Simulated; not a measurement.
Response to strain in Ta

Consider Ta in the bcc (W type) structure (space group Im-3m, No. 229; a = 3.306 Å; relaxed with 0.1 eV smearing). Axes: x, y, z lie along the cube axes.

Strains are applied to the cell and any free atomic positions relax; under biaxial strain the out-of-plane vector relaxes too.

Calculations: r2SCAN, scalar-relativistic without spin-orbit coupling.

Candidates:
(a) biaxial strain −1.67 %, plane normal [111], relaxed out of plane
(b) biaxial strain −2.08 %, plane normal [111], relaxed out of plane
(c) biaxial strain −0.42 %, plane normal [111], relaxed out of plane
(d) biaxial strain −2.50 %, plane normal [111], relaxed out of plane
(e) biaxial strain −0.83 %, plane normal [111], relaxed out of plane

Notes on the quantities. energy relative to the base: free energy F.

Q: Order them by energy relative to the base, highest first.

A: (d) biaxial strain −2.50 %, plane normal [111], relaxed out of plane (+22 meV/atom), (b) biaxial strain −2.08 %, plane normal [111], relaxed out of plane (+15 meV/atom), (a) biaxial strain −1.67 %, plane normal [111], relaxed out of plane (+9.9 meV/atom), (e) biaxial strain −0.83 %, plane normal [111], relaxed out of plane (+2.4 meV/atom), (c) biaxial strain −0.42 %, plane normal [111], relaxed out of plane (+0.6 meV/atom)

Stability against distortions was not tested. All final runs are without spin polarisation.
